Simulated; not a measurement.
HfN: alloy series

The parent structure is HfN in the rock salt structure (space group Fm-3m, No. 225; a = 4.5479 Å).

The other end (x = 1) is TaN in the rock salt structure (space group Fm-3m, No. 225): 10.77 Å³/atom, gap zero; this end may not be an ambient phase.

Ta replaces a fraction x of Hf; each row is one arrangement (x, atoms in the cell, starting space group or random), fully relaxed.

Level of theory: DFT with PBE, PAW potentials and a 420 eV plane-wave cutoff, no SOC.

| Ta fraction x | volume per atom (Å³/atom) |
|---|---|
| 0 | 11.758 |
| 0.5 (P4/mmm, 4 atoms) | ? |
| 0.75 (Cmmm, 8 atoms) | 10.993 |
| 0.75 (I4/mmm, 8 atoms) | 10.996 |
| 0.75 (Pmmm, 8 atoms) | 10.996 |
| 1 | 10.772 |

### Question
Fit V(x) = (1 − x) V(0) + x V(1) − b x(1 − x) with the ends held (b = 0 is Vegard's rule) to the rows shown and predict the withheld row.

### Answer
Least squares on the printed values gives b = 0.13 Å³/atom, against 11.265 Å³/atom from the straight line alone (largest residual 0.002 Å³/atom); this predicts 11.234 Å³/atom, and the run gives 11.238 Å³/atom, 0.004 higher.

These are small ordered cells, not random alloys; other orderings at the same x differ. Stability against distortions was not tested. The final runs are not spin-polarised. An odd electron count without spin: HfTaN2, HfN and HfTa3N4. This is not the structure that TaN has at room temperature and ambient pressure.
